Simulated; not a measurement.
Take Si in the diamond structure (space group Fd-3m, No. 227) as the base.

```yaml
crystal:
  lattice:
    - [0.00000, 2.73494, 2.73494]
    - [2.73494, 0.00000, 2.73494]
    - [2.73494, 2.73494, 0.00000]
  atoms:
    - { symbol: Si, position: [0.50000, 0.50000, 0.50000] }
    - { symbol: Si, position: [0.75000, 0.75000, 0.75000] }
```

The other end (x = 1) is Ge in the diamond structure (space group Fd-3m, No. 227): 23.92 Å³/atom, gap zero.

All numbers come from Kohn–Sham DFT with the PBE functional, run with PAW and 420 eV plane waves, scalar-relativistic without spin-orbit coupling, earlier PAW set.

Before the change:

| Quantity | Value |
|---|---|
| Band gap | 0.61 eV |
| Shortest interatomic distance | 2.369 Å |
| Valence-band top at Γ | 0.00, 0.00, 0.00 eV |

Modification: Ge replaces 50.0 % of the Si, ordered in a cell of 8 atoms (starting symmetry Cm) and fully relaxed.

Starting cell:

```xyz
8
Lattice="0.0000 -2.8099 -2.8099 -2.8099 -2.8099 5.6199 -5.6199 2.8099 -2.8099" Properties=species:S:1:pos:R:3 pbc="T T T"
Ge    -5.6199    -2.8099     0.0000
Ge    -2.8099    -2.8099     2.8099
Si    -5.6199     0.0000    -2.8099
Ge    -2.8099     0.0000     0.0000
Si    -4.2149    -1.4050     1.4050
Si    -7.0248    -1.4050    -1.4050
Ge    -4.2149     1.4050    -1.4050
Si    -1.4050    -1.4050    -1.4050
```

Problem. What does the calculation give for the band gap, shortest interatomic distance, mixing energy and valence-band top at Γ after the change?

Solution. The band gap drops by 0.096 eV, from 0.61 eV to 0.52 eV; the shortest interatomic distance shrinks by 0.0034 Å, from 2.369 Å to 2.365 Å; the mixing energy amounts to +0.02 eV/atom (to 0.01 eV only: unlike meshes or grids); the valence-band top at Γ (three highest levels, from the VBM) becomes 0.00, -0.01, -0.02 eV (base: 0.00, 0.00, 0.00 eV).

These are small ordered cells, not random alloys; other orderings at the same x differ. No phonon test of stability was made. The zero or small gap of Ge can change with the level of theory.
